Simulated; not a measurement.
A structure of (PbS)6/(PbSe)10 rock salt (110) superlattice on PbSe off equilibrium:

```
CELL_PARAMETERS angstrom
      4.39734     0.00000     0.00000
      0.00000     6.21457     0.00000
      0.00000     0.00000    34.42033
ATOMIC_POSITIONS crystal
  Pb 0.00000 0.00000 0.00000
  S  0.00000 0.50000 0.00000
  Pb 0.50000 0.50000 0.06020
  S  0.50000 0.00000 0.06020
  Pb 0.00000 0.00000 0.12041
  S  0.00000 0.50000 0.12041
  Pb 0.50000 0.50000 0.18061
  S  0.50000 0.00000 0.18061
  Pb 0.00000 0.00000 0.24082
  S  0.00000 0.50000 0.24082
  Pb 0.50000 0.50000 0.30102
  S  0.50000 0.00000 0.30102
  Pb 0.00000 0.00000 0.36307
  Se 0.00000 0.50000 0.36307
  Pb 0.50000 0.50000 0.42694
  Se 0.50000 0.00000 0.42694
  Pb 0.00000 0.00000 0.49082
  Se 0.00000 0.50000 0.49082
  Pb 0.50000 0.50000 0.55470
  Se 0.50000 0.00000 0.55470
  Pb 0.00000 0.00000 0.61857
  Se 0.00000 0.50000 0.61857
  Pb 0.50000 0.50000 0.68245
  Se 0.50000 0.00000 0.68245
  Pb 0.00000 0.00000 0.74633
  Se 0.00000 0.50000 0.74633
  Pb 0.50000 0.50000 0.81020
  Se 0.50000 0.00000 0.81020
  Pb 0.00000 0.00000 0.87408
  Se 0.00000 0.50000 0.87408
  Pb 0.50000 0.50000 0.93796
  Se 0.50000 0.00000 0.93796
```

All values below come from PBE (plane waves to 420 eV, PAW). Spin–orbit coupling is left out. Its k-point mesh 7×5×1, Fermi–Dirac width 0.01 eV.

### Question
What forces act on the atoms (eV/Å, in the order given), and what is the pressure?

### Answer
```csv
atom,Fx,Fy,Fz
Pb1,0.000,0.000,0.196
S2,0.000,0.000,-0.128
Pb3,0.000,0.000,-0.038
S4,0.000,0.000,-0.004
Pb5,0.000,0.000,-0.003
S6,0.000,0.000,0.003
Pb7,0.000,0.000,0.003
S8,0.000,0.000,-0.003
Pb9,0.000,0.000,0.038
S10,0.000,0.000,0.004
Pb11,0.000,0.000,-0.196
S12,0.000,0.000,0.128
Pb13,0.000,0.000,-0.171
Se14,0.000,0.000,0.150
Pb15,0.000,0.000,0.030
Se16,0.000,0.000,-0.001
Pb17,0.000,0.000,0.005
Se18,0.000,0.000,-0.001
Pb19,0.000,0.000,0.001
Se20,0.000,0.000,0.001
Pb21,0.000,0.000,0.000
Se22,0.000,0.000,0.000
Pb23,0.000,0.000,0.000
Se24,0.000,0.000,0.000
Pb25,0.000,0.000,-0.001
Se26,0.000,0.000,-0.001
Pb27,0.000,0.000,-0.005
Se28,0.000,0.000,0.001
Pb29,0.000,0.000,-0.030
Se30,0.000,0.000,0.001
Pb31,0.000,0.000,0.171
Se32,0.000,0.000,-0.150
```

Pressure: -0.72 GPa.
